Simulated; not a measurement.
Step 2 of the relaxation of Ge on the Al site in zinc-blende AlN, charge +1: positions (Å) and forces (eV/Å). These are PBE, PAW (plane waves to 420 eV) values and carry that method's errors. 2×2×2 shifted k-points, no spin polarisation. The relaxation began from host sites, with small random moves. Other starts of this defect can end lower.

```
64
Lattice="8.8062 0.0000 0.0000 0.0000 0.0000 -8.8062 0.0000 8.8062 0.0000" Properties=species:S:1:pos:R:3:forces:R:3 pbc="T T T"
Ge    -0.0026    -0.0292     0.0107    0.0591    1.0921   -0.2767
Al    -0.0007     2.2109    -2.1830    0.3640    0.4180   -0.8274
Al     2.2423     2.2049    -0.0337   -0.5210    0.5057    0.5603
Al     2.2105     0.0240    -2.2086    0.0782   -0.0477   -0.3497
N      1.0823     3.3016    -1.0885    0.5897   -0.1315   -0.1429
N      1.0951     1.1253    -3.3051    0.0055   -0.3684    0.2833
N      3.3026     1.1217    -1.0927    0.1013   -0.5689   -0.3283
N      3.3088     3.3033    -3.3034   -0.0414   -0.0399    0.1195
Al     0.0138     4.3944    -0.0043   -0.2021    0.3216    0.0196
Al     0.0007     6.6143    -2.1890   -0.3346   -0.6815   -0.9169
Al     2.1890     6.5714     0.0314    0.7831    0.4209   -0.4477
Al     2.2087     4.4032    -2.2084   -0.1595   -0.0849   -0.0062
N      1.0574     7.6975    -1.0923    0.9027    0.4137    0.1851
N      1.1102     5.5038    -3.3062   -0.1043    0.1993    0.2924
N      3.3066     5.5024    -1.1041   -0.2343    0.1327    0.1966
N      3.3076     7.6982    -3.3107   -0.2151    0.2552    0.3673
Al    -0.0099    -0.0022    -4.3912    0.4205    0.0624   -0.2174
Al     0.0141     2.2037    -6.6027   -0.4642    0.3282    0.2746
Al     2.2021     2.2075    -4.3981    0.0525    0.0733   -0.1502
Al     2.2104    -0.0259    -6.6011    0.2862    0.1540    0.4734
N      1.0975     3.3107    -5.5086    0.1196   -0.1292   -0.0564
N      1.0984     1.0844    -7.6905    0.0570   -0.0880   -0.7411
N      3.3041     1.1053    -5.5006   -0.1681   -0.0928   -0.1895
N      3.3051     3.3081    -7.6982   -0.0728   -0.1683   -0.2332
Al    -0.0008     4.4081    -4.4000    0.0954   -0.0616    0.0464
Al     0.0137     6.5773    -6.5914    0.2070    0.2132    0.1696
Al     2.2010     6.6068    -4.4096    0.0830   -0.1429    0.0842
Al     2.2147     4.4026    -6.5999   -0.2242    0.1294   -0.0833
N      1.1144     7.6955    -5.5084   -0.3865    0.1698   -0.0149
N      1.0936     5.5345    -7.7307   -0.0928   -0.7353    0.5642
N      3.3005     5.5086    -5.5079    0.1347   -0.0634    0.0448
N      3.2902     7.7264    -7.7209    0.1468   -0.5427    0.0440
Al     4.3983    -0.0055    -0.0029    0.1225    0.3561    0.2599
Al     4.4093     2.2043    -2.2026   -0.0209    0.1576   -0.1587
Al     6.5854     2.2417     0.0007    0.2082   -0.2734    0.4494
Al     6.5743     0.0107    -2.1927    0.4361   -0.2931   -0.7221
N      5.5112     3.3012    -1.1010   -0.0757    0.1953   -0.1617
N      5.5052     1.1035    -3.2957    0.0093    0.0314   -0.0765
N      7.7193     1.1127    -1.1257   -0.1705   -0.4914    1.0114
N      7.7058     3.3020    -3.3051   -0.0003   -0.0248    0.1995
Al     4.4064     4.4032    -0.0035    0.0009    0.0206    0.1229
Al     4.3944     6.5947    -2.2045    0.2382    0.2458   -0.0213
Al     6.6026     6.6053    -0.0238   -0.2530   -0.3633    0.0622
Al     6.6124     4.4179    -2.2021   -0.0441   -0.2281   -0.1480
N      5.5158     7.7425    -1.0971   -0.2401   -0.6399    0.0586
N      5.5069     5.5014    -3.2961    0.0116    0.1416   -0.0563
N      7.7189     5.5047    -1.1162   -0.1185    0.1720    0.4075
N      7.7320     7.7120    -3.2993   -0.5913    0.0081    0.2988
Al     4.4064     0.0032    -4.4115   -0.0064   -0.0187    0.0853
Al     4.4112     2.1958    -6.6083   -0.1928    0.2110    0.2840
Al     6.6029     2.2118    -4.4003    0.1407   -0.2206   -0.0772
Al     6.6305     0.0198    -6.5788   -0.9875   -0.0303   -0.2769
N      5.5067     3.2992    -5.4956    0.0082    0.0566   -0.1432
N      5.4960     1.1219    -7.6972    0.4919   -0.4589   -0.3078
N      7.7111     1.0765    -5.5216    0.2544    0.6294    0.4068
N      7.7326     3.3158    -7.7157   -0.3488   -0.2786    0.2078
Al     4.4066     4.4008    -4.3990   -0.0528    0.0786   -0.0719
Al     4.4157     6.5987    -6.5950   -0.2835    0.1933   -0.1763
Al     6.6102     6.6017    -4.4022    0.0561    0.0977    0.2015
Al     6.5994     4.4002    -6.5954    0.2437   -0.0430   -0.0652
N      5.5100     7.6993    -5.5035    0.2296    0.1572   -0.1398
N      5.5043     5.5009    -7.6953    0.2568    0.2456   -0.3256
N      7.7181     5.5135    -5.5058   -0.2785   -0.1097   -0.0685
N      7.7240     7.7272    -7.7167   -0.3086   -0.4671    0.1975
```

The cell's energy here lies 0.35 eV above the relaxed end, reached after 4 steps.
